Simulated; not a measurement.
The reference is SnSe (space group Pnma, No. 62; a = 11.230 Å, b = 4.112 Å, c = 4.237 Å).

Computed with DFT with PBEsol-D3(BJ), PAW potentials and a 420 eV plane-wave cutoff, no spin-orbit coupling.

Carriers are added at fixed cell with a uniform background; the Fermi–Dirac width is that of 300 K. The k-mesh is 3×8×8 for the base and 4×11×11 for the doped cells. Band edges are read at sampled k-points only, so gap changes of about 0.01 eV and small shifts of an edge along Γ–Z are not resolved.

One change was made to it. Results:

```tsv
quantity	base	after
Fermi level relative to the doped band's edge (positive inside the band; to 0.05 eV)	–	+0.60 eV
gap character	indirect, Γ–Z (83 % along) → Γ–Z (17 % along)	indirect, k = (0, 0, 0.364) on Γ–Z, where Z is (0, 0, 0.5) → Γ–Z (33 % along)
largest internal atomic displacement	–	0.050 Å
gap between the host's bands	0.21 eV	0.22 eV
```

Task: Which change produced these results?
A. holes 2.0×10^21 cm⁻³
B. electrons 2.0×10^21 cm⁻³
C. electrons 3.0×10^21 cm⁻³

Result: A, holes 2.0×10^21 cm⁻³. For comparison, the gap between the host's bands in the other runs: electrons 3.0×10^21 cm⁻³ gives 0.10 eV; electrons 2.0×10^21 cm⁻³ gives 0.14 eV.

Charged cell with a jellium background: band edges are those of the host's band count, energies are not comparable with the neutral cell, and many-body gap narrowing is missing. Whether these cells are dynamically stable was not tested. The D3 term's C6 switches between coordination references near this geometry, which can add small steps to energies. The small gap belongs to this level of theory and its relaxed cell, which is more compact than the measured one; the measured gap of SnSe is much larger.
